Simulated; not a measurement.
Model: C(100) 2x1 dimer surface, 2 rows of 3 dimers, 6 layers, bottom layer H-capped and fixed; cell 10.1 x 7.5 Å; about 4 Å thick over the host's atoms, 24 atoms held. These are PBE-D3(BJ) (plane waves to 420 eV, PAW) values and carry that method's errors. k mesh 1 x 2 x 1. Some slab states were started with spin and the others were run without it. A thicker slab, a larger cell or a denser mesh can move such energies by a tenth of an eV or more. No zero-point or entropy terms are included. Each state was relaxed from one prepared geometry.

One TMG a cell is adsorbed dissociatively on C(100)-2x1, with Ga(CH3)2 and CH3 on the two carbons of one dimer. Relaxed result near the molecule:

```
atom     x (Å)  y (Å)   z (Å)
------  ------  -----  ------
C(1)     2.584  0.629   6.270
C(2)    10.773  1.887   5.580
C(14)   11.266  3.144   6.261
C(15)    2.604  3.144   6.289
C(16)   10.773  4.400   5.580
C(29)    2.584  5.659   6.270
C(42)    6.220  0.635   6.251
C(43)    7.611  0.634   6.266
C(44)    5.739  1.906   5.571
C(45)    8.084  1.905   5.579
C(56)    6.056  3.144   6.425
C(57)    7.733  3.144   6.438
C(58)    5.739  4.382   5.572
C(59)    8.084  4.382   5.579
C(70)    6.219  5.653   6.252
C(71)    7.610  5.653   6.266
Ga(a0)   5.117  3.141   8.221
C(a1)    4.720  4.877   9.068
H(a2)    4.133  5.518   8.394
H(a3)    4.151  4.739   9.995
H(a4)    5.652  5.414   9.294
C(a5)    8.350  3.144   7.825
H(a6)    8.051  4.043   8.380
H(a7)    8.045  2.250   8.384
H(a8)    9.450  3.139   7.778
C(a9)    4.726  1.404   9.066
H(a10)   4.230  1.540  10.036
H(a11)   4.065  0.804   8.423
H(a12)   5.648  0.824   9.209
```

### Question
What is the energy change on dissociative adsorption against the free TMG and the slab before, and how much of it is dispersion?

### Answer
-4.08 eV (negative: bound); the D3 term gives -0.80 eV of it. Bonds to the surface: C(56)-Ga(a0) 2.03 Å, C(57)-C(a5) 1.52 Å. One Ga-C bond of the molecule is broken in this state; the energy says nothing about the barrier to reach it.

Here TMG is trimethylgallium.
